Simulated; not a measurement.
A computed series for Al2Au: response to strain

The parent structure is Al$_{2}$Au (space group Fm-3m, No. 225; relaxed with 0.1 eV smearing).

```xyz
3
Lattice="0.0000 3.0305 3.0305 3.0305 0.0000 3.0305 3.0305 3.0305 0.0000" Properties=species:S:1:pos:R:3 pbc="T T T"
Al     1.5153     1.5153     1.5153
Al     4.5458     4.5458     4.5458
Au     0.0000     0.0000     0.0000
```

Cartesian axes are those of the cell as printed.

Strains are applied to the cell and any free atomic positions relax; under biaxial strain the out-of-plane vector relaxes too; under stress the whole cell relaxes.

Levels (PAW): PBE (420 eV, scalar-relativistic without spin-orbit coupling); PBEsol (420 eV, without spin-orbit coupling).

The base cell above is that of PBE; each level relaxes its own structures.

Notes on the quantities. energy relative to the base: free energy F.

```json
[
 {"case": "biaxial strain +3.40 %, plane normal [110], relaxed out of plane", "energy relative to the base, PBE": "+19 meV/atom", "energy relative to the base, PBEsol": "+20 meV/atom"},
 {"case": "isotropic strain +4.98 %", "energy relative to the base, PBE": "+111 meV/atom", "energy relative to the base, PBEsol": "___"},
 {"case": "uniaxial strain ε_xx = −0.40 %", "energy relative to the base, PBE": "+0.1 meV/atom", "energy relative to the base, PBEsol": "+0.1 meV/atom"},
 {"case": "uniaxial strain ε_zz = −2.56 %", "energy relative to the base, PBE": "+5.6 meV/atom", "energy relative to the base, PBEsol": "___"},
 {"case": "uniaxial strain ε_zz = +1.66 %", "energy relative to the base, PBE": "+2.1 meV/atom", "energy relative to the base, PBEsol": "+2.3 meV/atom"},
 {"case": "uniaxial stress, 2 GPa tension along z", "energy relative to the base, PBE": "+3.6 meV/atom", "energy relative to the base, PBEsol": "___"}
]
```

Task: Complete the table.

Result: 
- isotropic strain +4.98 %, energy relative to the base, PBEsol: +120 meV/atom
- uniaxial strain ε_zz = −2.56 %, energy relative to the base, PBEsol: +6.0 meV/atom
- uniaxial stress, 2 GPa tension along z, energy relative to the base, PBEsol: +3.1 meV/atom

The two levels differ by at most about 8.6 meV/atom. They put the cases in the same order.

A biaxial case was relaxed in a doubled cell and then solved in the primitive one. Stability under load was not tested beyond the relaxation.
